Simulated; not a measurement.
# ZnSnAs2, response to strain

Base system: ZnSnAs2 in the chalcopyrite structure (space group I-42d, No. 122; a = 5.8395 Å, c = 11.7375 Å). Axes: x, y, z lie along a, b, c of the conventional cell.

Strains are applied to the cell and any free atomic positions relax.

All numbers come from PBEsol (PAW, without spin-orbit coupling).

Notes on the quantities. pressure: mean of the normal stresses, compression positive; energy relative to the base: free energy F.

```tsv
change	pressure	energy relative to the base	volume per atom
base	0.0 GPa	0 meV/atom	25.02 Å³
uniaxial strain ε_xx = +0.75 %	?	?	25.20 Å³
uniaxial strain ε_xx = +1.50 %	-0.9 GPa	+1.6 meV/atom	25.39 Å³
uniaxial strain ε_xx = +2.25 %	-1.3 GPa	+3.5 meV/atom	25.58 Å³
uniaxial strain ε_xx = +3.00 %	-1.7 GPa	+6.1 meV/atom	25.77 Å³
```

Task: What belongs in the blanks?

Result: 
- uniaxial strain ε_xx = +0.75 %, pressure: -0.5 GPa
- uniaxial strain ε_xx = +0.75 %, energy relative to the base: +0.4 meV/atom

Whether these cells are dynamically stable was not tested. The final runs are not spin-polarised.
